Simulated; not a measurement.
```yaml
crystal:
  lattice:
    - [4.27144, 0.00000, 0.00000]
    - [0.00000, 4.27144, 0.00000]
    - [0.00000, 0.00000, 38.21998]
  atoms:
    - { symbol: Al, position: [0.00000, 0.00000, 0.99956] }
    - { symbol: Sb, position: [0.50000, 0.00000, 0.04139] }
    - { symbol: Al, position: [0.50000, 0.50000, 0.08320] }
    - { symbol: Sb, position: [0.00000, 0.50000, 0.12501] }
    - { symbol: Al, position: [0.00000, 0.00000, 0.16681] }
    - { symbol: Sb, position: [0.50000, 0.00000, 0.20861] }
    - { symbol: Al, position: [0.50000, 0.50000, 0.25042] }
    - { symbol: Sb, position: [0.00000, 0.50000, 0.29222] }
    - { symbol: Al, position: [0.00000, 0.00000, 0.33402] }
    - { symbol: Sb, position: [0.50000, 0.00000, 0.37583] }
    - { symbol: Al, position: [0.50000, 0.50000, 0.41767] }
    - { symbol: Sb, position: [0.00000, 0.50000, 0.45941] }
    - { symbol: Ga, position: [0.00000, 0.00000, 0.50102] }
    - { symbol: Sb, position: [0.50000, 0.00000, 0.54252] }
    - { symbol: Ga, position: [0.50000, 0.50000, 0.58403] }
    - { symbol: Sb, position: [0.00000, 0.50000, 0.62556] }
    - { symbol: Ga, position: [0.00000, 0.00000, 0.66709] }
    - { symbol: Sb, position: [0.50000, 0.00000, 0.70861] }
    - { symbol: Ga, position: [0.50000, 0.50000, 0.75014] }
    - { symbol: Sb, position: [0.00000, 0.50000, 0.79166] }
    - { symbol: Ga, position: [0.00000, 0.00000, 0.83319] }
    - { symbol: Sb, position: [0.50000, 0.00000, 0.87471] }
    - { symbol: Ga, position: [0.50000, 0.50000, 0.91620] }
    - { symbol: Sb, position: [0.00000, 0.50000, 0.95781] }
```

All values below come from PBE (plane waves to 420 eV, PAW). Spin–orbit coupling is left out; with elements this heavy it can move edges by tenths of an eV. Its k-point mesh 7×7×1, Fermi–Dirac width 0.01 eV.

Task: This cell holds two materials in layers. Name them, and give its gap.

Result: A (001) superlattice of 6 double layers of AlSb and 6 of GaSb (both in the zinc blende type), in-plane lattice that of AlSb strained by -3 %; the cell holds Al6Sb12Ga6.
| Quantity | Value |
|---|---|
| PBE gap of the superlattice over the mesh and listed points off it | 0.40 eV |
